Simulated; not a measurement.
Consider BN in the h-BN type structure (space group P6_3/mmc, No. 194; a = 2.5005 Å, c = 6.4117 Å).

Now apply this change: a hydrostatic pressure of 45 GPa.

Levels (PAW): PBEsol-D3(BJ) (420 eV, scalar-relativistic without spin-orbit coupling); r2SCAN (500 eV, no spin-orbit coupling); HSE06 (420 eV, without spin-orbit coupling); PBEsol+SOC (420 eV, with spin-orbit coupling).

One geometry, relaxed with PBEsol-D3(BJ), under each level:

Notes on the quantities. electron mass: principal values.

```tsv
level	band gap	lowest conduction level above the VBM at special points	electron mass
PBEsol-D3(BJ)	3.55 eV	H 4.02 eV; L 4.19 eV; M 4.56 eV; K 6.56 eV	0.28, 0.60, 1.7 mₑ
r2SCAN	(withheld)	(withheld)	(withheld)
HSE06	5.00 eV	H 5.55 eV; L 5.67 eV; M 6.03 eV; Γ 10.49 eV	–
PBEsol+SOC	3.55 eV	H 4.02 eV; L 4.19 eV; M 4.56 eV; K 6.56 eV	0.28, 0.60, 1.7 mₑ
```

Q: Give the withheld r2SCAN results.

A: 
- r2SCAN, band gap: 4.35 eV
- r2SCAN, lowest conduction level above the VBM at special points: H 4.86 eV; L 4.98 eV; M 5.30 eV; K 7.38 eV
- r2SCAN, electron mass: 0.30, 0.54, 1.6 mₑ

Higher levels are single points at the geometry relaxed with the first level. HSE06 was sampled on its mesh, a few special points and the semilocal edge points, so its gap is an upper bound. The spin-orbit shifts are approximate. Effective masses come from finite differences of ±0.01 Å⁻¹. Relaxations can't break the symmetry they start with, and stability was not tested. The cell may lie outside the range where this phase exists.
